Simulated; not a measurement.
Subject: the reaction energy. Reaction: 1/2 Hf (hcp) + 3/2 HfO2 (P2₁/c) → Hf2O3 (P-4m2). A negative value means that the right-hand side lies lower.

Hf2O3 (P-4m2), 5 atoms in the cell; this is a cell whose start was taken from, or built on, an entry of a structure database, and that this text hasn't matched to a measured one, k-point mesh 10×10×8 on the run's own vectors.
```yaml
crystal:
  lattice:
    - [3.54406, 0.00000, 0.00000]
    - [0.00000, 3.54406, 0.00000]
    - [0.00000, 0.00000, 5.01042]
  atoms:
    - { symbol: Hf, position: [0.50000, 0.00000, 0.75018] }
    - { symbol: Hf, position: [0.00000, 0.50000, 0.24982] }
    - { symbol: O, position: [0.00000, 0.00000, 0.50000] }
    - { symbol: O, position: [0.50000, 0.50000, 0.00000] }
    - { symbol: O, position: [0.50000, 0.50000, 0.50000] }
```

Hf (hcp, P6₃/mmc), 2 atoms in the cell, k-point mesh 24×24×12 on the run's own vectors. Conventional cell: a = 3.198 Å, b = 3.198 Å, c = 5.049 Å, α = 90.00°, β = 90.00°, γ = 120.00°.

HfO2 (P2₁/c), 12 atoms in the cell, k-point mesh 8×8×8 on the run's own vectors.
```xyz
12
Lattice="5.1145 0.0000 0.0044 0.0000 5.1810 0.0000 -0.8751 0.0000 5.2231" Properties=species:S:1:pos:R:3 pbc="T T T"
Hf     0.7928     2.3741     3.7003
Hf     3.4465     2.8069     1.5273
Hf     3.0090     4.9646     4.1388
Hf     1.2304     0.2164     1.0888
O      1.4348     3.8462     5.1128
O      2.8046     1.3348     0.1148
O      2.3670     1.2557     2.7264
O      1.8723     3.9253     2.5012
O      0.0567     1.7282     1.7981
O      4.1826     3.4528     3.4295
O      4.6202     4.3186     0.8179
O     -0.3808     0.8623     4.4097
```

All numbers come from an electronic-structure code, plane waves with PAW, the program's default PAW set, cutoff 420 eV, 500 eV for r2SCAN. The structures are at rest with r2SCAN; other levels are single points on them. HSE06 runs on coarser k-point meshes, mended by the r2SCAN difference between the two meshes. Some cells are metallic or hold partly filled levels, where a hybrid on a coarse mesh is less sure. Neutral cells; Fermi-Dirac smearing of at most 0.10 eV in the solids, energies taken to zero width. The lattices are those relaxed with r2SCAN, so at other levels the solids can be strained, which adds to the spread. A dispersion term (D3(BJ), or D4 for r2SCAN) was computed beside these levels and is taken off wherever the name lacks it. The PAW files were made for PBE and serve at the other functionals too. Space groups of crystals are read within 0.01 Å. No zero-point or thermal terms. Cells are local rest points, mostly with their start's symmetry. Spin-orbit coupling is left out.

Q: Give the value at the level r2SCAN.

A: 1.34 eV, for 1/2 Hf (hcp) + 3/2 HfO2 (P2₁/c) → Hf2O3 (P-4m2).

Q: How does the value move with the functional?

A: 
```json
[
 {"Level": "HSE06", "value (eV)": "1.30", "less r2SCAN": "-0.04"}
]
```

The levels shown span only 0.04 eV, too little to tell them apart.
